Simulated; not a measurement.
## wurtzite ZnO: the defect Y on the Zn site (Y_Zn)

The numbers are results of PBE, PAW (plane waves to 420 eV), not measurements. A 3×2×2 supercell of 96 sites was used; the energies come from a 2×2×2 shifted sampling of its zone. Site at the start: the Zn site. Charged cells carry a point-charge image correction with potential alignment at far atoms. Dielectric constants: PBE linear response of the host. Host gap at this level: 0.74 eV. Finite-size and sampling errors can reach tenths of an eV here. Levels are measured in PBE's own, too narrow, gap. Spin–orbit coupling is left out. Each state is the lowest found from its start.

Formation energies E_f are given with the Fermi level at the valence-band maximum. Chemical conditions: Zn-rich (Δμ(Zn) = 0.00 eV, Δμ(Y) = -2.38 eV, bounded by YZn12 (C2/m); only phases computed here count, gases as isolated molecules at 0 K). Y₂O₃ isn't among these phases. It is very stable and would hold Δμ(Y) well below this value, which raises E_f by as much. The negative E_f below therefore belongs to this Δμ(Y) only and doesn't show that Y enters ZnO spontaneously. Reference phases: Y: hcp Y, Zn: hcp Zn.

Charges from +1 to −1 were run; one beyond them could lie lower near a band edge.

| charge | moment (μB) | largest move off a lattice site (Å) | image correction with alignment (eV) | E_f, Zn-rich (eV) |
|---|---|---|---|---|
| +1 | not spin-polarised | 0.17 | 0.33 | -2.77 |
| 0* | quenched | 0.17 | – | – |
| −1* | not spin-polarised | 0.17 | – | – |

* At this level the carrier isn't localised at the defect: at charge 0 electrons occupy the conduction band; at charge −1 electrons occupy the conduction band. Such a state is shallow or no state of the defect, and this cell gives it no level.

Starting moments that weren't kept: charge 0 began with 1 μB and ended with 0.0.

Flagged in the runs: a doubtful potential alignment, a host whose relaxation on this sampling wasn't shown to rest, a strain field that reaches the edge of the cell.
